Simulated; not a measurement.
Bond-angle distributions (per cent of the angles at each element, bins of 10°) of a relaxed model of amorphous gallium oxide (Ga28O42) at 4.62 g/cm³. Method: PBE, scalar-relativistic without spin-orbit coupling (plane waves to 420 eV, PAW).

Preparation: random packing, a CHGNet melt and quench, and a DFT relaxation. O atoms were pushed apart under 1.9 Å during the dynamics, to hinder bonds among them. The hot cell started wider than the set density and was brought back towards it in steps. It is the lowest in DFT energy of 2 quenches. It is a model cell: composition and starting density were chosen by hand, and all elements were melted together. No dispersion term was used. Its density started from a set value of 4.56 and ended at 4.62 g/cm³. The simulated quench (nominally 53 K/ps over its main leg) is rapid and tends to freeze in more defects than a deposited or slowly cooled glass has. One small periodic cell is one sample of the glass; other quenches scatter about these values. The volume was free in the relaxation, at fixed shape. Stress components on the final sampling reach 1.8 GPa.

Bonds are counted up to Ga-Ga 2.68 Å, Ga-O 2.30 Å, O-O 1.58 Å. Two cations that share two anions don't count as bonded, nor two that share one unless they lie closer than Ga-Ga 2.61 Å.

| angle (°) | at Ga | at O |
|---|---|---|
| 50-60 | 0 | 0 |
| 60-70 | 0 | 0 |
| 70-80 | 4 | 0 |
| 80-90 | 12 | 3 |
| 90-100 | 24 | 15 |
| 100-110 | 22 | 17 |
| 110-120 | 16 | 25 |
| 120-130 | 9 | 23 |
| 130-140 | 6 | 13 |
| 140-150 | 2 | 5 |
| 150-160 | 2 | 0 |
| 160-170 | 1 | 0 |
| 170-180 | 2 | 0 |

They go with these counts of neighbours within the cut-offs, cation contacts included: Ga mean 4.3, most often 4; O mean 2.9, most often 3.
